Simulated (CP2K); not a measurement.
Input and output of a self-consistent single point for Na₂S (Fm-3m, 3 atoms in the cell) (CP2K).

Method of the run: LDA (Pade form), GPW, DZVP-MOLOPT-SR-GTH basis, GTH-PADE potentials (GTH_POTENTIALS) run with CP2K 2026.2.

```
CELL_PARAMETERS angstrom
      4.59500     0.00000     0.00000
      2.29750     3.97939     0.00000
      2.29750     1.32646     3.75180
ATOMIC_POSITIONS crystal
  Na 0.25000 0.25000 0.25000
  Na 0.75000 0.75000 0.75000
  S  0.00000 0.00000 0.00000
```

Reference input (self-consistent single point, DFT PBE, GPW, DZVP-MOLOPT-SR-GTH basis, GTH-PBE potentials (GTH_POTENTIALS)): CUTOFF = 950 Ry; REL_CUTOFF = 40 Ry; KPOINTS/SCHEME = MONKHORST-PACK 5 5 5; XC_FUNCTIONAL = PBE; Na/BASIS_SET = DZVP-MOLOPT-SR-GTH; Na/POTENTIAL = GTH-PBE-q9; S/BASIS_SET = DZVP-MOLOPT-SR-GTH; S/POTENTIAL = GTH-PBE-q6; METHOD = GPW; EPS_DEFAULT = 1e-11; NGRIDS = 5; SCF_GUESS = ATOMIC. This run's input differs from it in these lines:

```diff
@@ -39,3 +39,3 @@
     &XC
-      &XC_FUNCTIONAL PBE
+      &XC_FUNCTIONAL PADE
       &END XC_FUNCTIONAL
@@ -71,3 +71,3 @@
       BASIS_SET DZVP-MOLOPT-SR-GTH
-      POTENTIAL GTH-PBE-q9
+      POTENTIAL GTH-PADE-q9
     &END KIND
@@ -75,3 +75,3 @@
       BASIS_SET DZVP-MOLOPT-SR-GTH
-      POTENTIAL GTH-PBE-q6
+      POTENTIAL GTH-PADE-q6
     &END KIND
```

Output, abridged:

```
 SCF WAVEFUNCTION OPTIMIZATION

  Step     Update method      Time    Convergence         Total energy    Change
     1 NoMix/Diag. 0.20E+00      -     0.89519575      -105.8604410543 -1.06E+02
     2 Broy./Diag. 0.20E+00      -     0.03548084      -104.9826666506  8.78E-01
     3 Broy./Diag. 0.20E+00      -     0.12892102      -105.5164958350 -5.34E-01
     4 Broy./Diag. 0.20E+00      -     0.01639606      -105.8107899837 -2.94E-01
     5 Broy./Diag. 0.20E+00      -     0.01208321      -105.7968633797  1.39E-02
     6 Broy./Diag. 0.20E+00      -     0.00107621      -105.7996566248 -2.79E-03
   [... 4 lines left out ...]
    11 Broy./Diag. 0.20E+00      -     0.00000360      -105.7921909029  1.72E-04
    12 Broy./Diag. 0.20E+00      -     0.00000666      -105.7921325736  5.83E-05
    13 Broy./Diag. 0.20E+00      -     0.00000101      -105.7921617010 -2.91E-05
    14 Broy./Diag. 0.20E+00      -     0.00000032      -105.7921701992 -8.50E-06
  *** SCF run converged in    14 steps ***

  Overlap energy of the core charge distribution:               0.00000000000000
  Self energy of the core charge distribution:               -278.06486617710846
  Core Hamiltonian energy:                                     73.76234635881158
  Hartree energy:                                             114.77465904472457
  Exchange-correlation energy:                                -16.26430942558218

  Total energy:                                              -105.79217019915448

                     Mulliken Population Analysis

 #  Atom  Element  Kind  Atomic population                           Net charge
       1     Na       1          8.591828                              0.408172
       2     Na       1          8.591827                              0.408173
   [... lines left out ...]

 STRESS| Analytical stress tensor [bar]
 STRESS|                        x                   y                   z
 STRESS|      x       -1.40953141321E+04   4.14026249956E+01   2.92759809169E+01
 STRESS|      y        4.14026249956E+01  -1.41431810418E+04   1.69103997679E+01
 STRESS|      z        2.92759809169E+01   1.69103997679E+01  -1.41551180757E+04
 STRESS| 1/3 Trace                                            -1.41312044166E+04
```

The run converged in 14 iterations. Against the reference run the pressure goes from 1.14 to -1.41 GPa and the gap on the mesh goes from 2.490 to 2.252 eV.

The starting cell comes from a database of computed structures (which also holds hypothetical and non-ambient phases and stackings), without a prior relaxation at this level. Values carry the incompleteness of an atom-centred basis.

Cost on one core of a shared machine: roughly 30 s.
